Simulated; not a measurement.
The structure below was relaxed with PBE-D3(BJ), no spin-orbit coupling.

```xyz
4
Lattice="3.7330 0.0000 0.0000 0.0000 5.6709 0.0000 0.0000 0.0000 4.1947" Properties=species:S:1:pos:R:3 pbc="T T T"
Ge     0.0000     4.1098     0.5129
S      1.8665     4.0120     2.1714
S      0.0000     1.6589     0.0740
Ge     1.8665     1.5612     2.6103
```

Find the space group and the Wyckoff positions.

Space group Pmn2₁ (No. 31); a = 3.733 Å, b = 5.671 Å, c = 4.195 Å, α = β = γ = 90.00°

| atom | site | symmetry | x | y | z |
|---|---|---|---|---|---|
| Ge | 2a | m.. | 0.0000 | 0.7247 | 0.1223 |
| S | 2a | m.. | 0.0000 | 0.2925 | 0.0176 |

Describe the coordination.

The crystal has 4 atoms in its conventional cell. Conventional cell: a = 3.7330 Å, b = 5.6709 Å, c = 4.1947 Å, α = β = γ = 90.00°. Ge is surrounded by 3 S at 2.490–2.499 Å (trigonal pyramidal). S is coordinated by 3 Ge at 2.490–2.499 Å (trigonal pyramidal). (Neighbours: up to the widest gap in distance over summed covalent radii, below 1.35, at either atom.)

No phonon test of stability was made. The cell was made from GeS in the GeS type structure (space group Pnma, No. 62; layered, stacked along the Cartesian x axis) by this change: the layers are restacked (one layer a cell, next layer not shifted, start Pmn2_1; a/√3 is a third of the long diagonal of a hexagonal layer's cell, and shifts in brackets are in units of the in-plane vectors) and relaxed. The D3 term's C6 switches between coordination references near this geometry, which can add small steps to energies.
